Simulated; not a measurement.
A computed series for RuSi: element substitutions

The reference is RuSi (space group P2_13, No. 198; a = 4.7361 Å).

Each row replaces one element on all its sites; cell and atoms are relaxed.

All numbers come from PBE (plane waves to 420 eV, PAW, spin-orbit coupling left out), earlier PAW set.

```
variant  shortest interatomic distance      space group  band gap      density
-------  -----------------------------  ---------------  --------  -----------
base                           2.392 Å  P2_13 (No. 198)   0.23 eV   8.08 g/cm³
Ru → C                         1.896 Å  F-43m (No. 216)   1.37 eV   3.17 g/cm³
Si → Cu                        2.470 Å  P2_13 (No. 198)      zero  10.29 g/cm³
Ru → Co                        2.316 Å  P2_13 (No. 198)      zero   6.64 g/cm³
```

Stability against distortions was not tested. As relaxed here, CuRu is a hypothetical phase, not in the database extracts checked. Starting moments died away, wholly or in part, for Ru → Co; another magnetic solution may exist. All final runs are without spin polarisation. CuRu has a high density of states at the Fermi level and may be magnetic at this level. PBE tends to underestimate the gaps of semiconductors such as RuSi and SiC. The zero gap of CoSi is no such error: the material is a semimetal.

The program is an electronic-structure code.
